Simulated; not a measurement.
Consider the energy of the reaction between neutral defects in KCl (rock salt, Fm-3m). Reaction: cell B → cell A + 1/2 Cl2 (gas). A negative value means that the right-hand side lies lower.

Cell A: a supercell of 64 sites of KCl (rock salt, Fm-3m) with three empty Cl sites amid 6 K; the closest two of these centres are 4.5 Å apart, the farthest 4.5 Å; an odd number of electrons; spin state with PBE: net moment 1.0 μB a cell, k-point mesh 2×2×2.
```yaml
crystal:
  lattice:
    - [12.76293, 0.00000, 0.00000]
    - [0.00000, 12.76293, 0.00000]
    - [0.00000, 0.00000, 12.76293]
  atoms:
    - { symbol: K, position: [0.00541, 0.99636, 0.99636] }
    - { symbol: Cl, position: [0.25183, 0.00001, 0.00001] }
    - { symbol: K, position: [0.99670, 0.25118, 0.25118] }
    - { symbol: Cl, position: [0.24767, 0.24877, 0.24877] }
    - { symbol: K, position: [0.25219, 0.99912, 0.25048] }
    - { symbol: K, position: [0.25219, 0.25048, 0.99912] }
    - { symbol: K, position: [0.00058, 0.99896, 0.50161] }
    - { symbol: Cl, position: [0.25081, 0.99969, 0.49999] }
    - { symbol: K, position: [0.99898, 0.24907, 0.74790] }
    - { symbol: Cl, position: [0.25018, 0.24944, 0.74933] }
    - { symbol: K, position: [0.25085, 0.99978, 0.74941] }
    - { symbol: Cl, position: [0.00100, 0.99796, 0.74813] }
    - { symbol: K, position: [0.24878, 0.24988, 0.49911] }
    - { symbol: Cl, position: [0.99909, 0.24935, 0.49909] }
    - { symbol: K, position: [0.00058, 0.50161, 0.99896] }
    - { symbol: Cl, position: [0.25081, 0.49999, 0.99969] }
    - { symbol: K, position: [0.99898, 0.74790, 0.24907] }
    - { symbol: Cl, position: [0.25018, 0.74933, 0.24944] }
    - { symbol: K, position: [0.24878, 0.49911, 0.24988] }
    - { symbol: Cl, position: [0.99909, 0.49909, 0.24935] }
    - { symbol: K, position: [0.25085, 0.74941, 0.99978] }
    - { symbol: Cl, position: [0.00100, 0.74813, 0.99796] }
    - { symbol: K, position: [0.99965, 0.49926, 0.49926] }
    - { symbol: Cl, position: [0.24974, 0.49971, 0.49971] }
    - { symbol: K, position: [0.00093, 0.74900, 0.74900] }
    - { symbol: Cl, position: [0.25122, 0.74991, 0.74991] }
    - { symbol: K, position: [0.24980, 0.49953, 0.74955] }
    - { symbol: Cl, position: [0.99985, 0.49977, 0.74894] }
    - { symbol: K, position: [0.24980, 0.74955, 0.49953] }
    - { symbol: Cl, position: [0.99985, 0.74894, 0.49977] }
    - { symbol: K, position: [0.49450, 0.00102, 0.00102] }
    - { symbol: K, position: [0.49874, 0.25013, 0.25013] }
    - { symbol: Cl, position: [0.74712, 0.25192, 0.25192] }
    - { symbol: K, position: [0.75029, 0.00124, 0.25569] }
    - { symbol: Cl, position: [0.50061, 0.99998, 0.24906] }
    - { symbol: K, position: [0.75029, 0.25569, 0.00124] }
    - { symbol: Cl, position: [0.50061, 0.24906, 0.99998] }
    - { symbol: K, position: [0.50004, 0.00013, 0.50045] }
    - { symbol: Cl, position: [0.74959, 0.00050, 0.50201] }
    - { symbol: K, position: [0.49981, 0.25074, 0.74981] }
    - { symbol: Cl, position: [0.74829, 0.25039, 0.74952] }
    - { symbol: K, position: [0.75228, 0.00193, 0.74540] }
    - { symbol: Cl, position: [0.50266, 0.00016, 0.75256] }
    - { symbol: K, position: [0.74899, 0.25127, 0.50016] }
    - { symbol: Cl, position: [0.49872, 0.25002, 0.49993] }
    - { symbol: K, position: [0.50004, 0.50045, 0.00013] }
    - { symbol: Cl, position: [0.74959, 0.50201, 0.00050] }
    - { symbol: K, position: [0.49981, 0.74981, 0.25074] }
    - { symbol: Cl, position: [0.74829, 0.74952, 0.25039] }
    - { symbol: K, position: [0.74899, 0.50016, 0.25127] }
    - { symbol: Cl, position: [0.49872, 0.49993, 0.25002] }
    - { symbol: K, position: [0.75228, 0.74540, 0.00193] }
    - { symbol: Cl, position: [0.50266, 0.75256, 0.00016] }
    - { symbol: K, position: [0.49932, 0.50035, 0.50035] }
    - { symbol: Cl, position: [0.74922, 0.50096, 0.50096] }
    - { symbol: K, position: [0.50070, 0.75005, 0.75005] }
    - { symbol: Cl, position: [0.75038, 0.75251, 0.75251] }
    - { symbol: K, position: [0.75003, 0.50048, 0.75023] }
    - { symbol: Cl, position: [0.49999, 0.50061, 0.75046] }
    - { symbol: K, position: [0.75003, 0.75023, 0.50048] }
    - { symbol: Cl, position: [0.49999, 0.75046, 0.50061] }
```

Cell B: a supercell of 64 sites of KCl (rock salt, Fm-3m) with two empty Cl sites amid 6 K; the closest two of these centres are 4.5 Å apart; spin state with PBE: net moment 0.0 μB a cell, from opposite local moments that cancel (a broken-symmetry state, not a closed shell), k-point mesh 2×2×2.
```
CELL_PARAMETERS angstrom
     12.76293     0.00000     0.00000
      0.00000    12.76293     0.00000
      0.00000     0.00000    12.76293
ATOMIC_POSITIONS crystal
  K  0.00363 0.00023 0.99643
  Cl 0.25103 0.00041 0.00027
  K  0.99741 0.25390 0.24827
  Cl 0.24784 0.24955 0.25008
  K  0.25398 0.00054 0.24991
  K  0.25061 0.25091 0.99992
  Cl 0.00164 0.25165 0.99846
  K  0.99946 0.00065 0.50411
  Cl 0.24866 0.00015 0.49881
  K  0.00033 0.25069 0.74945
  Cl 0.25056 0.24990 0.74972
  K  0.25071 0.00010 0.74928
  Cl 0.99971 0.00022 0.74922
  K  0.24922 0.25058 0.49988
  Cl 0.99935 0.24948 0.49864
  K  0.00130 0.50045 0.99881
  Cl 0.25107 0.50037 0.99988
  K  0.99761 0.74634 0.24803
  Cl 0.24795 0.75161 0.24993
  K  0.24913 0.50047 0.24991
  Cl 0.99891 0.50072 0.24952
  K  0.25078 0.74980 0.99983
  Cl 0.00154 0.74905 0.99860
  K  0.99931 0.50045 0.49965
  Cl 0.24906 0.50033 0.50008
  K  0.00030 0.74955 0.74921
  Cl 0.25029 0.75070 0.74983
  K  0.25031 0.50012 0.74985
  Cl 0.00021 0.50019 0.74908
  K  0.24924 0.75006 0.49969
  Cl 0.99928 0.75167 0.49835
  K  0.49599 0.00049 0.00062
  K  0.49898 0.25093 0.25066
  Cl 0.74815 0.25163 0.25188
  K  0.74600 0.00018 0.25385
  Cl 0.49923 0.00029 0.25009
  K  0.75210 0.25363 0.00234
  Cl 0.50148 0.24969 0.00058
  K  0.49913 0.00029 0.50090
  Cl 0.74991 0.00017 0.50095
  K  0.50020 0.25023 0.75072
  Cl 0.75004 0.24939 0.75194
  K  0.75012 0.00004 0.74602
  Cl 0.50129 0.00008 0.75171
  K  0.74923 0.25094 0.50099
  Cl 0.49923 0.24994 0.50052
  K  0.50056 0.50018 0.00050
  Cl 0.75065 0.50008 0.00089
  K  0.49890 0.74984 0.25065
  Cl 0.74819 0.74915 0.25193
  K  0.74804 0.50054 0.25153
  Cl 0.49841 0.50033 0.25072
  K  0.75181 0.74652 0.00215
  Cl 0.50138 0.75117 0.00077
  K  0.49939 0.50031 0.50047
  Cl 0.74968 0.50039 0.50124
  K  0.50015 0.74994 0.75081
  Cl 0.75016 0.75111 0.75200
  K  0.75014 0.50008 0.75052
  Cl 0.50046 0.50016 0.75035
  K  0.74933 0.74971 0.50100
  Cl 0.49947 0.75051 0.50075
```

Reference: an isolated Cl2 molecule (singlet) in a box of 11 × 11 × 14 Å.

Computed with an electronic-structure code (plane waves, PAW), the program's default PAW set, cutoff 500 eV. The structures are at rest with PBE, within the held lattices; other levels are single points on them. Neutral cells; Fermi-Dirac smearing of at most 0.05 eV in the solids, energies taken to zero width. The lattices are those relaxed with PBE, so at other levels the solids can be strained. Larger cells are relaxed from a start prepared with the learned potential CHGNet, on a coarser mesh till forces fall under 0.03 eV/Å, which some starts already meet. A dispersion term (D3(BJ), or D4 for r2SCAN) was computed beside these levels and is taken off wherever the name lacks it. The PAW files were made for PBE and serve at the other functionals too. Space groups of crystals are read within 0.01 Å. Nuclei at rest; no vibrational terms. No structure search was made; lower ones may exist. Spin states are those reached from the starting moments, not proven ground states. No correction for cell size. Cell A has symmetry Cm within 0.02 Å and got no random move, so less symmetric positions, which may lie lower, weren't tried.

Problem. Predict the value from r2SCAN.

Solution. 4.77 eV, for cell B → cell A + 1/2 Cl2 (gas).

The program is a code for electronic structure.
